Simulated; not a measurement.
```xyz
20
Lattice="3.8917 0.0000 0.0000 -1.9459 3.3703 0.0000 0.0000 0.0000 31.8410" Properties=species:S:1:pos:R:3 pbc="T T T"
Al     0.0000     0.0000     0.0067
P      0.0000     0.0000     2.3976
Al     0.0000     4.4938     3.1909
P      0.0000     4.4938     5.5757
Al     0.0000     2.2469     6.3712
P      0.0000     2.2469     8.7565
Al     0.0000     0.0000     9.5521
P      0.0000     0.0000    11.9375
Al     0.0000     4.4938    12.7332
P      0.0000     4.4938    15.1185
Al     0.0000     2.2469    15.9139
P      0.0000     2.2469    18.2987
Al     0.0000     0.0000    19.0996
P      0.0000     0.0000    21.4905
Al     0.0000     2.2469    22.2892
P      0.0000     2.2469    24.6800
Al     0.0000     0.0000    25.4730
P      0.0000     0.0000    27.8574
Al     0.0000     4.4938    28.6582
P      0.0000     4.4938    31.0491
```

The numbers are results of PBE (plane waves to 420 eV, PAW), not measurements. No spin–orbit coupling; PBE gaps are too small against experiment. Its k-point mesh 9×9×2, Fermi–Dirac width 0.01 eV.

### Question
Which polytype is this, and how does it compare with the cubic form?

### Answer
AlP 10H (hccccchhch), stacking ACBACBABAC, hexagonality 40 %, space group P3m1 (a stacking that need not occur in nature); +1.4 meV/atom against 3C, layer spacing over a = 0.8182 (ideal 0.8165).
